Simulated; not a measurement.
H on the 1x1 (110) surface of bcc W, one in a 2x2 cell, energies for each (28.7 Å²). Energies are against ½ H2(g), without zero-point or thermal terms; each row is named by its start.

Computed with PBE (plane waves to 420 eV, PAW).

Slab: 17 atoms, 6.6 Å thick at the start under the adsorbate (thin: gaps and levels are the slab's own); k 6x6x1, smearing 0.1 eV, dipole-corrected; 8 atoms held, the rest relaxed; each run with such symmetry as its start has; no spin, no spin-orbit, no U, no dispersion correction.

A negative adsorption energy means that the adsorbate is more stable on the surface than in its reference. Heights count from the host atoms within 0.3 Å of the top one. The 4 W counted at the 3.2 Å bridge are the two that it spans, at the nearest distance, and two clearly farther off, so the site is in effect twofold.

```
starting site            E_ads (eV)  height (Å)  nearest host atom (Å)  bonded to  Δ work function (eV)  lateral drift (Å)
-----------------------  ----------  ----------  ---------------------  ---------  --------------------  -----------------
top W                         -0.08        1.84                 W 1.76          W                  0.37                0.0
hollow W-W-W                  -0.80        1.07                 W 1.92        3 W                 -0.08                0.1
bridge W-W (span 2.8 Å)       -0.71        1.34                 W 1.90        2 W                 -0.03                0.0
bridge W-W (span 3.2 Å)       -0.58        1.05                 W 1.94        4 W                 -0.09                0.0
```
